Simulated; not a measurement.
Start from CsPbCl$_{3}$ in the cubic perovskite structure (space group Pm-3m, No. 221; a = 5.736 Å). Axes: x, y, z lie along the cube axes.

The values are results of PBE (PAW; 420 eV plane waves; no spin-orbit coupling), not measurements.

Strains are applied to the cell and any free atomic positions relax.

One change was made to it. Results:

```json
[
 {"quantity": "energy relative to the base (free energy F)", "base": "0 meV/atom", "after": "+2.9 meV/atom"},
 {"quantity": "pressure (mean of the normal stresses, compression positive)", "base": "0.00 GPa", "after": "0.70 GPa"}
]
```

### Question
Name the change that was made.
A. uniaxial strain ε_xx = +2.90 %
B. uniaxial strain ε_yy = +5.30 %
C. strain tensor (xx, yy, zz, yz, xz, xy) = (−0.97, −0.41, −1.55, +0.35, −1.01, −0.22) %

### Answer
C, strain tensor (xx, yy, zz, yz, xz, xy) = (−0.97, −0.41, −1.55, +0.35, −1.01, −0.22) %. For comparison, the energy relative to the base in the other runs: uniaxial strain ε_xx = +2.90 % gives +4.3 meV/atom; uniaxial strain ε_yy = +5.30 % gives +13 meV/atom.

Whether these cells are dynamically stable was not tested. Many cubic perovskites are stable only at high temperature; tilts and polar distortions were not tested. This is not the structure that CsPbCl3 has at room temperature and ambient pressure.
